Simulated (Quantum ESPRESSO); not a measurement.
Worked example: self-consistent single point of Al₂ZnTe₄ (I-4, 7 atoms in the cell) in Quantum ESPRESSO.

Computed with PBEsol, GBRV 1.5 ultrasoft (PBESOL) pseudopotentials (plane waves; Quantum ESPRESSO).

The change in words: lattice scaled by 0.98. Reference geometry:
```xyz
7
Lattice="3.0604 -3.0604 6.0396 3.0604 3.0604 6.0396 -3.0604 -3.0604 6.0396" Properties=species:S:1:pos:R:3 pbc="T T T"
Al     0.0000     3.0604     3.0198
Al     0.0000     0.0000     6.0396
Zn     0.0000     0.0000     0.0000
Te    -1.5866    -1.4458     4.4463
Te    -1.4458     1.5866     7.6328
Te    -1.4738     4.5062    -1.5932
Te    -1.6145     1.4738     1.5932
```

Reference input (self-consistent single point, DFT, PBEsol, plane waves, GBRV 1.5 ultrasoft (PBESOL) pseudopotentials): ecutwfc = 50 Ry; ecutrho = 250 Ry; occupations = fixed; potentials = {Al: al_pbesol_v1.uspp.F.UPF, Zn: zn_pbesol_v1.uspp.F.UPF, Te: te_pbesol_v1.uspp.F.UPF}; K_POINTS = automatic 3 3 3 0 0 0; nbnd = 29; conv_thr = 1e-11 Ry; mixing_beta = 0.5. This run's input differs from it in these lines:

```diff
@@ -11,4 +11,4 @@
   ibrav = 7,
-  celldm(1) = 11.566514721,
-  celldm(3) = 1.97347639238,
+  celldm(1) = 11.335185787,
+  celldm(3) = 1.97347624886,
   nat = 7,
@@ -29,9 +29,9 @@
 ATOMIC_POSITIONS {angstrom}
-Al    0.000000000    3.060368000    3.019782000
-Al    0.000000000    0.000000000    6.039564000
+Al    0.000000000    2.999161000    2.959386500
+Al    0.000000000    0.000000000    5.918773000
 Zn    0.000000000    0.000000000    0.000000000
-Te   -1.586555979   -1.445840258    4.446327017
-Te   -1.445840258    1.586555979    7.632800983
-Te   -1.473812021    4.506208258   -1.593236983
-Te   -1.614527742    1.473812021    1.593236983
+Te   -1.554825046   -1.416923623    4.357400683
+Te   -1.416923623    1.554825046    7.480145317
+Te   -1.444335954    4.416084623   -1.561372317
+Te   -1.582237377    1.444335954    1.561372317
 K_POINTS {automatic}
```

The program printed (abridged):

```
     Self-consistent Calculation

     iteration #  1     ecut=    50.00 Ry     beta= 0.50

---- Real-time Memory Report at c_bands before calling an iterative solver
           365 MiB given to the printing process from OS
           104 MiB allocation reported by mallinfo(arena+hblkhd)
------------------

     Threshold (ethr) on eigenvalues was too large:
     Diagonalizing with lowered threshold

---- Real-time Memory Report at c_bands before calling an iterative solver
           403 MiB given to the printing process from OS
           128 MiB allocation reported by mallinfo(arena+hblkhd)
------------------

   [... lines left out ...]

---- Real-time Memory Report at c_bands before calling an iterative solver
           448 MiB given to the printing process from OS
           172 MiB allocation reported by mallinfo(arena+hblkhd)
------------------

     total energy              =    -580.51356510 Ry
     estimated scf accuracy    <          3.7E-11 Ry

     iteration # 15     ecut=    50.00 Ry     beta= 0.50

---- Real-time Memory Report at c_bands before calling an iterative solver
           448 MiB given to the printing process from OS
           172 MiB allocation reported by mallinfo(arena+hblkhd)
------------------
     End of self-consistent calculation

     highest occupied, lowest unoccupied level (ev):     4.5979    6.2664

!    total energy              =    -580.51356510 Ry
     estimated scf accuracy    <          1.1E-13 Ry

     convergence has been achieved in  15 iterations

     Forces acting on atoms (cartesian axes, Ry/au):

     atom    1 type  1   force =     0.00000000    0.00000000    0.00000000
     atom    2 type  1   force =     0.00000000    0.00000000    0.00000000
     atom    3 type  2   force =     0.00000000   -0.00000000   -0.00000000
     atom    4 type  3   force =    -0.00733557    0.00275144   -0.00438645
     atom    5 type  3   force =     0.00275144    0.00733557    0.00438645
     atom    6 type  3   force =     0.00733557   -0.00275144   -0.00438645
     atom    7 type  3   force =    -0.00275144   -0.00733557    0.00438645

     Total force =     0.017958     Total SCF correction =     0.000000

          total   stress  (Ry/bohr**3)                   (kbar)     P=        0.85
   0.00000935   0.00000000   0.00000000            1.37        0.00        0.00
  -0.00000000   0.00000935   0.00000000           -0.00        1.37        0.00
   0.00000000   0.00000000  -0.00000137            0.00        0.00       -0.20

   JOB DONE.
```

The run converged in 15 iterations. Against the reference run the free energy falls by 14.5 meV/atom, the pressure goes from -2.50 to 0.08 GPa, the largest force goes from 0.081 to 0.231 eV/Å and the gap on the mesh goes from 1.490 to 1.668 eV.

The starting cell comes from a database of computed structures (which also holds hypothetical and non-ambient phases and stackings), without a prior relaxation at this level. Its lattice was rescaled by a random factor within 2.5 % of one. For this run, on top of that: lattice scaled by 0.98. Spin-orbit coupling is off.

Cost on one core of a shared machine: roughly 3 min.
